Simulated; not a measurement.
Take CdS in the zinc blende structure (space group F-43m, No. 216; a = 5.8243 Å) as the base.

The change: Pt replaces 25.0 % of the S, ordered in a cell of 8 atoms (starting symmetry Cm) and fully relaxed.

The other end (x = 1) is CdPt in the zinc blende structure (space group F-43m, No. 216; a hypothetical phase, not in the database extracts checked): 27.08 Å³/atom, gap zero; this end may not be an ambient phase.

Levels (PAW): PBEsol (420 eV, no spin-orbit coupling); r2SCAN (500 eV, without spin-orbit coupling).

The geometry is relaxed with PBEsol.

| Quantity | Value |
|---|---|
| PBEsol width of the top valence band | 0.52 eV |
| PBEsol band gap | 0.66 eV |
| PBEsol smallest direct gap | 0.84 eV |
| PBEsol gap character | indirect, V₂ → A |

Problem. Predict the width of the top valence band, band gap, smallest direct gap and gap character from r2SCAN.

Solution. The width of the top valence band increases by 0.08 eV, from 0.52 eV to 0.60 eV; the band gap increases by 0.297 eV to 0.95 eV; the smallest direct gap increases by 0.293 eV, from 0.84 eV to 1.14 eV; the gap character (in this cell's own zone, which can be folded) remains indirect, V₂ → A.

Single points use the geometry relaxed with PBEsol. These are small ordered cells, not random alloys; other orderings at the same x differ. Spin-orbit coupling, missing from the scalar runs, can matter with Pt. No phonon test of stability was made. All final runs are without spin polarisation. k-point labels follow each cell's own Brillouin zone.
